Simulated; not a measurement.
Base system: a 20-atom supercell of BaTiO3 (space group P4mm, No. 99; a = 3.9722 Å, c = 4.1130 Å) at its relaxed geometry.

Calculations: r2SCAN/PAW, scalar-relativistic without spin-orbit coupling.

For the base:

- Pressure = 0.0 GPa
- Gap of the supercell = 2.23 eV

It is then changed as follows: a neutral Re on a Ti site (arrangement A), atoms relaxed at fixed cell, starting from a slightly rattled geometry.

Tabulated Pauling electronegativity and covalent radius: Ti 1.54, 1.60 Å; Re 1.90, 1.51 Å.

Problem. What happens to the largest displacement of a host atom from its site in the perfect cell?

Solution. The largest displacement of a host atom from its site in the perfect cell is 0.10 Å.

Problem. Predict the new pressure.

Solution. The pressure stays essentially unchanged (0.0 GPa against 0.1 GPa).

Problem. What does the calculation give for the gap of the supercell after the change?

Solution. The gap of the supercell shrinks by 1.78 eV, from 2.23 eV to 0.45 eV.

Problem. Predict the new shift of the substituted atom off its lattice site.

Solution. The shift of the substituted atom off its lattice site comes out as 0.15 Å.

Other magnetic orders, which the real material may have, were not ruled out. In so small a cell the defect repeats every few ångströms: this is an ordered compound, not a dilute defect. Spin-orbit coupling, missing from the scalar runs, can matter with Re. Where the two band edges lie in opposite spin channels, the gap is a spin-flip gap. Spin-polarised in the final run: Re on a Ti site; the other runs are not. The defect cell is spin-polarised and ends with 3.0 μB.
